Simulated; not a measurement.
Start of a relaxation of BP-ML on BP-ML (BP-ML is planar boron phosphide; BP-ML a predicted or substrate-bound sheet, here free):

```
CELL_PARAMETERS angstrom
      3.20577     0.00000     0.00000
     -1.60289     2.77628     0.00000
      0.00000     0.00000    21.35000
ATOMIC_POSITIONS crystal
  B  0.33333 0.66667 0.42155
  P  0.66667 0.33333 0.42155
  B  0.66667 0.33333 0.57845
  P  0.00000 0.00000 0.57845
```

Method: PBE (plane waves to 420 eV, PAW). Scalar-relativistic, without spin–orbit coupling. Its k-point mesh 12×12×1, Fermi–Dirac width 0.01 eV. A dipole correction is on.

Without a dispersion term the force test is met over a range of spacings. Held fixed: the whole cell; free forces relaxed under 0.012 eV/Å.

Q: What does it relax into, and how much energy is released?

A: The energy falls by 0.080 eV, and the end has space group P3m1, which the start had and the run cannot lower; the largest move of an atom within the cell is 0.590 Å (B1).

```
CELL_PARAMETERS angstrom
      3.20577     0.00000     0.00000
     -1.60289     2.77628     0.00000
      0.00000     0.00000    21.35000
ATOMIC_POSITIONS crystal
  B  0.33333 0.66667 0.39389
  P  0.66667 0.33333 0.39398
  B  0.66667 0.33333 0.60606
  P  0.00000 0.00000 0.60607
```
